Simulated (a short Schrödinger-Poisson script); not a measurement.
System: symmetric double-gate stack, ZrO2 on p-type Ge(111), at 77 K.

| layer | material | thickness (nm) | Na (cm⁻³) |
|---|---|---|---|
| 1 | ZrO2 | 6 | - |
| 2 | Ge | 5 | 3e16 |
| 3 | ZrO2 | 6 | - |

Constants are typed, rounded textbook-type inputs, not results; the design itself was drawn at random and stands for no fabricated device. ZrO2: permittivity 25, conduction-band edge (eV) 1.4, gap (eV) 5.7, electron mass (mₑ) 0.3. Ge: permittivity 16, conduction-band edge (eV) 0, gap (eV) 0.664, Nv at 300 K (cm⁻³) 6e18.

Channel valleys (confinement mass, in-plane density-of-states mass, number): L1 1.59, 0.08, 1; L3 0.09, 0.34, 3. At the gates, both at one voltage, the conduction-band edge of layer 1 lies 1.55 eV − eVg above the Fermi level of the channel. Gaps are held at their typed values at every temperature. Mesh 0.03 nm at interfaces.

From a short Schrödinger-Poisson script (our own, NumPy): 1D Poisson equation in equilibrium, electrons classical, Fermi-Dirac, parabolic valleys, classical holes, full ionisation, no traps, pinning or gate leakage.

The same stack at other levels of the model or other numerical settings:

| run | sheet density of all electrons at Vg = 0.85 V (cm⁻²) | sheet density of all electrons at Vg = 0.25 V (cm⁻²) | capacitance of both gates at Vg = 0.85 V (μF/cm²) | rough cost against the base |
|---|---|---|---|---|
| base | 2.43e13 | 3.08e12 | 5.87 | about 1 |
| electrons treated as classical, Boltzmann | 2.99e13 | 3.61e12 | 7.20 | 0.3 |
| electrons treated as quantum, Hartree | 1.87e13 | 1.75e12 | 5.25 | 5 |
| mesh six times as coarse | 2.39e13 | 3.03e12 | 5.77 | 0.5 |

The classical rows ignore confinement, and Boltzmann statistics overrate the density once the band edge passes the Fermi level.

Only the L valleys are kept; under strong confinement the Δ valleys of Ge fill too.
